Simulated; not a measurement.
L1₂ (Cu3Au-type) Pt₃Co: lattice constant a by level of theory

No measured value is used here.

```tsv
level (code)	value (Å)
PBE	3.885
rVV10	3.922
r²SCAN-D4	3.860
```

Spin-polarised runs: PBE (parallel moments), rVV10 (parallel moments), r²SCAN-D4 (parallel moments). Density-functional levels without +SOC have no spin–orbit coupling. Cutoffs differ between the levels. The program's density-functional and Hartree–Fock values are scalar-relativistic unless marked +SOC, with PAW data made under PBE.

The program is an electronic-structure code.
